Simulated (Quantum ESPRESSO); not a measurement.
Output of a Quantum ESPRESSO run (abridged):

```
     file In.pz-dn-rrkjus_psl.1.0.0.UPF: wavefunction(s)  5S 4D renormalized
     file Ag.pz-n-rrkjus_psl.1.0.0.UPF: wavefunction(s)  5S renormalized
     Message from routine setup:
     using ibrav=0 with symmetry is DISCOURAGED, use correct ibrav instead
     G-vector sticks info
     --------------------
     sticks:   dense  smooth     PW     G-vecs:    dense   smooth      PW
     Sum        2419    1627    511                83985    45685    8201

     bravais-lattice index     =            0
     lattice parameter (alat)  =      10.8440  a.u.
     unit-cell volume          =     956.4585 (a.u.)^3
     number of atoms/cell      =            6
     number of atomic types    =            2
     number of electrons       =        74.00
     number of Kohn-Sham states=           44
     kinetic-energy cutoff     =      50.0000  Ry
     charge density cutoff     =     300.0000  Ry
     scf convergence threshold =      1.0E-10
     mixing beta               =       0.7000
     number of iterations used =            8  plain     mixing
     Exchange-correlation= LDA
                           (   1   1   0   0   0   0   0)

     crystal axes: (cart. coord. in units of alat)
               a(1) = (  -0.612326   0.612326   0.500113 )
               a(2) = (   0.612326  -0.612326   0.500113 )
               a(3) = (   0.612326   0.612326  -0.500113 )

     reciprocal axes: (cart. coord. in units 2 pi/alat)
               b(1) = (  0.000000  0.816558  0.999775 )
               b(2) = (  0.816558  0.000000  0.999775 )
               b(3) = (  0.816558  0.816558  0.000000 )

     ./In.pz-dn-rrkjus_psl.1.0.0.UPF
     Pseudo is Ultrasoft + core correction, Zval = 13.0
     Using radial grid of 1241 points,  6 beta functions with:
     Q(r) pseudized with 0 coefficients

     ./Ag.pz-n-rrkjus_psl.1.0.0.UPF
     Pseudo is Ultrasoft + core correction, Zval = 11.0
     Using radial grid of 1237 points,  6 beta functions with:
     Q(r) pseudized with 0 coefficients

     atomic species   valence    mass     pseudopotential
     In               13.00   114.81800     In( 1.00)
     Ag               11.00   107.86820     Ag( 1.00)

     16 Sym. Ops., with inversion, found ( 8 have fractional translation)

   Cartesian axes

     site n.     atom                  positions (alat units)
         1        In     tau(   1) = (   0.1914133   0.8037397  -0.0000000  )
         2        In     tau(   2) = (   0.4209132   0.1914133   0.0000000  )
         3        In     tau(   3) = (   0.4209132  -0.1914133   0.5001126  )
         4        In     tau(   4) = (   0.1914133   0.4209132   0.5001126  )
         5        Ag     tau(   5) = (   0.0000000   0.0000000   0.2500563  )
         6        Ag     tau(   6) = (   0.0000000   0.0000000   0.7501688  )

     number of k points=    30  Methfessel-Paxton smearing, width (Ry)=  0.0100
                       cart. coord. in units 2pi/alat
        k(    1) = (   0.0000000   0.0000000   0.0000000), wk =   0.0092593
        k(    2) = (   0.1360930   0.1360930   0.0000000), wk =   0.0370370
        k(    3) = (   0.2721860   0.2721860   0.0000000), wk =   0.0370370
   [... 27 lines left out ...]

     Dense  grid:    83985 G-vectors     FFT dimensions: (  60,  60,  60)

     Smooth grid:    45685 G-vectors     FFT dimensions: (  50,  50,  50)

     Initial potential from superposition of free atoms

     starting charge      73.9885, renormalised to      74.0000

     Self-consistent Calculation

     iteration #  1     ecut=    50.00 Ry     beta= 0.70
     Davidson diagonalization with overlap
     ethr =  1.00E-02,  avg # of iterations =  2.8

     Threshold (ethr) on eigenvalues was too large:
     Diagonalizing with lowered threshold

     Davidson diagonalization with overlap
     ethr =  6.22E-05,  avg # of iterations =  7.9

     total energy              =    -727.28196794 Ry
     estimated scf accuracy    <       0.05345109 Ry

     iteration #  2     ecut=    50.00 Ry     beta= 0.70
     Davidson diagonalization with overlap
     ethr =  7.22E-05,  avg # of iterations =  2.3

     total energy              =    -727.29410615 Ry
     estimated scf accuracy    <       0.01152180 Ry

     iteration #  3     ecut=    50.00 Ry     beta= 0.70
     Davidson diagonalization with overlap
     ethr =  1.56E-05,  avg # of iterations =  2.4

     total energy              =    -727.29619775 Ry
     estimated scf accuracy    <       0.00376268 Ry

   [... 4 blocks of this kind left out ...]

     iteration #  8     ecut=    50.00 Ry     beta= 0.70
     Davidson diagonalization with overlap
     ethr =  2.20E-11,  avg # of iterations =  5.0

     total energy              =    -727.29735974 Ry
     estimated scf accuracy    <          1.7E-09 Ry

     iteration #  9     ecut=    50.00 Ry     beta= 0.70
     Davidson diagonalization with overlap
     ethr =  2.36E-12,  avg # of iterations =  2.8

     End of self-consistent calculation

          k = 0.0000 0.0000 0.0000 (  5697 PWs)   bands (ev):

    -4.2071  -4.1859  -4.1591  -4.1580  -4.1580  -4.1299  -4.1182  -4.0787
    -4.0787  -4.0690  -4.0298  -4.0298  -4.0134  -3.9987  -3.9671  -3.9671
    -3.9461  -3.9461  -3.9355  -3.9355   1.1768   4.3815   4.4123   4.4123
     4.4125   5.2248   5.4180   5.6287   6.0937   6.0937   6.2752   7.7609
     7.7609   7.8813   8.9472   9.5589   9.8649   9.8649   9.9832  10.3522
    10.3522  11.1572  12.4111  15.0466

          k = 0.1361 0.1361 0.0000 (  5691 PWs)   bands (ev):

    -4.2190  -4.1964  -4.1667  -4.1607  -4.1467  -4.1343  -4.1026  -4.0830
    -4.0747  -4.0612  -4.0454  -4.0277  -4.0225  -3.9871  -3.9713  -3.9687
    -3.9532  -3.9368  -3.9272  -3.9231   1.3596   4.3144   4.3800   4.4297
     4.4792   5.1823   5.4496   5.5884   6.0856   6.0935   6.2050   6.4530
     7.8332   7.9194   8.9487   9.3003   9.3660   9.8815  10.7072  11.1871
    11.2812  12.0265  12.8769  13.6608

   [... 28 blocks of this kind left out ...]

     the Fermi energy is    10.3592 ev

!    total energy              =    -727.29735974 Ry
     estimated scf accuracy    <          7.1E-11 Ry
     smearing contrib. (-TS)   =       0.00001447 Ry
     internal energy E=F+TS    =    -727.29737422 Ry

     The total energy is F=E-TS. E is the sum of the following terms:
     one-electron contribution =    -169.16728223 Ry
     hartree contribution      =     151.73716793 Ry
     xc contribution           =    -225.86002238 Ry
     ewald contribution        =    -484.00723753 Ry

     convergence has been achieved in   9 iterations

     Forces acting on atoms (cartesian axes, Ry/au):

     atom    1 type  1   force =     0.00007459    0.00007459   -0.00000000
     atom    2 type  1   force =    -0.00007459    0.00007459    0.00000000
     atom    3 type  1   force =    -0.00007459   -0.00007459    0.00000000
     atom    4 type  1   force =     0.00007459   -0.00007459   -0.00000000
     atom    5 type  2   force =     0.00000000    0.00000000    0.00000000
     atom    6 type  2   force =     0.00000000    0.00000000    0.00000000

     Total force =     0.000211     Total SCF correction =     0.000034
     SCF correction compared to forces is large: reduce conv_thr to get better values

          total   stress  (Ry/bohr**3)                   (kbar)     P=      -83.11
  -0.00055184  -0.00000000  -0.00000000          -81.18       -0.00       -0.00
  -0.00000000  -0.00055184  -0.00000000           -0.00      -81.18       -0.00
  -0.00000000  -0.00000000  -0.00059116           -0.00       -0.00      -86.96

   JOB DONE.
```

Question: Reconstruct the input of this run.

Answer: Other spellings and defaults could give the same log, and not every line can be read from it. The input that was run (DFT, LDA (PZ), plane waves, PSlibrary ultrasoft (LDA) pseudopotentials):

```fortran
&control
  calculation = 'scf',
  prefix = 'in2ag',
  outdir = './tmp',
  pseudo_dir = './',
  tprnfor = .true.,
  tstress = .true.,
/
&system
  ibrav = 0,
  nat = 6,
  ntyp = 2,
  ecutwfc = 50,
  ecutrho = 300,
  occupations = 'smearing',
  smearing = 'methfessel-paxton',
  degauss = 0.0099958,
/
&electrons
  conv_thr = 1.0d-10,
  mixing_beta = 0.7,
/
ATOMIC_SPECIES
In   114.8180  In.pz-dn-rrkjus_psl.1.0.0.UPF
Ag   107.8682  Ag.pz-n-rrkjus_psl.1.0.0.UPF
CELL_PARAMETERS angstrom
  -3.5137830000     3.5137830000     2.8698530000
   3.5137830000    -3.5137830000     2.8698530000
   3.5137830000     3.5137830000    -2.8698530000
ATOMIC_POSITIONS crystal
In    0.6563000000    0.1563000000    0.8126000000
In    0.1563000000    0.3437000000    0.5000000000
In    0.3437000000    0.8437000000    0.1874000000
In    0.8437000000    0.6563000000    0.5000000000
Ag    0.2500000000    0.2500000000    0.0000000000
Ag    0.7500000000    0.7500000000    0.0000000000
K_POINTS automatic
6 6 6  0 0 0
```

The starting cell comes from a database of published, mostly measured structures (it also holds non-ambient and calculated ones), without a prior relaxation at this level. Its lattice was rescaled by a random factor within 2.5 % of one. With a pressure of about -8 GPa the cell is away from its equilibrium volume at this level.
